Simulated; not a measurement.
Consider Ir in the fcc (Cu type) structure (space group Fm-3m, No. 225; a = 3.8716 Å; relaxed with 0.1 eV smearing). Axes: x, y, z lie along the cube axes.

Structures relaxed with PBE (PAW, no spin-orbit coupling).

Base:

Simulated powder pattern, Mo Kα, λ = 0.71073 Å (kinematic, ideal powder, no thermal factors, no anomalous dispersion; the 14 strongest lines at most, above 2 %, up to 2θ = 40°):

```json
[
 {"2θ (°)": "18.30", "I/Imax (%)": "100", "hkl": "(111)"},
 {"2θ (°)": "21.16", "I/Imax (%)": "51", "hkl": "(200)"},
 {"2θ (°)": "30.09", "I/Imax (%)": "38", "hkl": "(220)"},
 {"2θ (°)": "35.45", "I/Imax (%)": "46", "hkl": "(311)"},
 {"2θ (°)": "37.08", "I/Imax (%)": "13", "hkl": "(222)"}
]
```

Perturbation: biaxial strain +1.50 %, plane normal [001], relaxed out of plane (Cartesian); in-plane vectors clamped, the third vector and the atoms free.

**Question.** Where do the lines fall after the change?

**Answer.** 
Simulated powder pattern, Mo Kα, λ = 0.71073 Å (kinematic, ideal powder, no thermal factors, no anomalous dispersion; the 14 strongest lines at most, above 2 %, up to 2θ = 40°):

```tsv
2θ (°)	d (Å)	I/Imax (%)	hkl
18.19	2.248	100	(111)
20.84	1.965	35	(200)
21.41	1.913	16	(002)
29.64	1.389	13	(220)
30.05	1.371	25	(202)
35.00	1.182	31	(311)
35.70	1.159	15	(113)
36.86	1.124	13	(222)
```

The indices refer to the base's conventional cell; one index is shown for lines that coincide. The space group is now I4/mmm (No. 139).

No phonon test of stability was made. The final runs are not spin-polarised.
